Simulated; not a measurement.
**AlCr3B4, pressure series**

The reference is AlCr3B4 (space group Pmmm, No. 47; a = 2.9026 Å, b = 2.9178 Å, c = 8.0386 Å; non-magnetic).

Cell and atoms are relaxed at each pressure.

All numbers come from PBEsol, scalar-relativistic without spin-orbit coupling.

| pressure (GPa) | volume per atom (Å³/atom) |
|---|---|
| -2 | 8.577 |
| 0 | 8.510 |
| 0.3 | 8.500 |
| 0.7 | 8.487 |
| 1.5 | 8.462 |
| 3 | 8.415 |
| 5 | 8.355 |
| 7.5 | ? |
| 10 | 8.213 |

Problem. Fit the third-order Birch–Murnaghan form P(V) = (3B₀/2)[(V₀/V)^(7/3) − (V₀/V)^(5/3)]·[1 + (3/4)(B₀′ − 4)((V₀/V)^(2/3) − 1)] (squares taken in P) to the rows shown and predict the withheld row.

Solution. Least squares on the printed values gives V₀ = 8.510 Å³/atom, B₀ = 261 GPa, B₀′ = 4.3; this predicts 8.282 Å³/atom, and the run gives 8.282 Å³/atom, in agreement.

Load acts through the strain it causes; cell and atoms are relaxed under it. Whether these cells are dynamically stable was not tested. No other phases were tried under pressure. Seeded moments were not kept for the base. The final runs are not spin-polarised. An odd electron count without spin: AlCr3B4.
